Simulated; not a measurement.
MnSi: isotropic strain −0.35 %

Take MnSi (space group P2_13, No. 198; a = 4.557 Å; ferromagnetic) as the base.

It is then changed as follows: an isotropic linear strain of −0.35 %, atoms relaxed at fixed cell.

Method: r2SCAN (plane waves to 500 eV, PAW, spin-orbit coupling left out). Γ-centred 10×10×10 mesh, Fermi–Dirac width 0.05 eV.

```yaml
space_group: P2_13 (No. 198) (base P2_13 (No. 198))
pressure: 2.0 GPa (base 0.0 GPa)
band_gap: zero (base zero)
magnetic_state: ferromagnetic (base ferromagnetic)
largest_site_moment: 2.17 μB (base 2.19 μB)
```

Cost of the whole job for the changed cell (relaxation, final SCF and bands): roughly 12 core-minutes.

Other magnetic orders, which the real material may have, were not ruled out. No phonon test of stability was made.

The program is a code for electronic structure.
